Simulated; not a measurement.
# A constructed model of the (100) surface of fcc Ni, ferromagnetic, a layer of Zn in place of the second plane (bottom of the slab: a bare face, its two planes held)

Method: PBE (plane waves to 420 eV, PAW).

Slab: 6 atoms, 8.8 Å thick at the start (thin: gaps and levels are the slab's own); k 15x15x1, smearing 0.1 eV, dipole-corrected; 2 atoms held, the rest relaxed; start symmetry kept, larger cells not searched; spin-polarised, started ferromagnetic, with the top Ni plane (over the Zn) ending with a small moment opposed to that of the Ni planes below; orders that need a larger cell were not tried, no spin-orbit, no U. It is one candidate, not shown to be the stable structure of the face.

```json
{
 "work_function_of_the_top_face": "4.88 eV",
 "energy_released_by_relaxation": "0.048 eV",
 "magnetic_moment_of_the_cell": "2.13 μB",
 "cost": "around 5 core-minutes (rough)"
}
```
